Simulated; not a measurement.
InSb, alloy series

The parent structure is InSb in the zinc blende structure (space group F-43m, No. 216; a = 6.6346 Å).

The other end (x = 1) is InAs in the zinc blende structure (space group F-43m, No. 216): 29.60 Å³/atom, gap zero.

As replaces a fraction x of Sb; each row is one arrangement (x, atoms in the cell, starting space group or random), fully relaxed.

Method: PBE (PAW, no spin-orbit coupling).

Candidates:
(a) x(As) = 0.5, 8 atoms, Cm
(b) x(As) = 0.25, 8 atoms, Amm2
(c) x(As) = 0.25, 8 atoms, I-42m
(d) x(As) = 0.75, 8 atoms, Cm
(e) x(As) = 0.5, 4 atoms, P-4m2

For the base:

- Shortest interatomic distance = 2.873 Å

Question: Order them by shortest interatomic distance, lowest first.

Answer: (d) x(As) = 0.75, 8 atoms, Cm (2.660 Å), (a) x(As) = 0.5, 8 atoms, Cm (2.678 Å), (c) x(As) = 0.25, 8 atoms, I-42m (2.707 Å), (e) x(As) = 0.5, 4 atoms, P-4m2 (2.717 Å), (b) x(As) = 0.25, 8 atoms, Amm2 (2.723 Å)

Each cell is one ordered arrangement of few atoms, which overstates ordering effects compared with a random alloy. Spin-orbit coupling, missing from the scalar runs, can matter with Sb. Whether these cells are dynamically stable was not tested. The final runs are not spin-polarised. Gaps under 0.05 eV, about the width of the smearing, are given as zero. A zero or small gap of In2SbAs, InSb, InAs and In4Sb3As can be the functional's error rather than a property of the material.
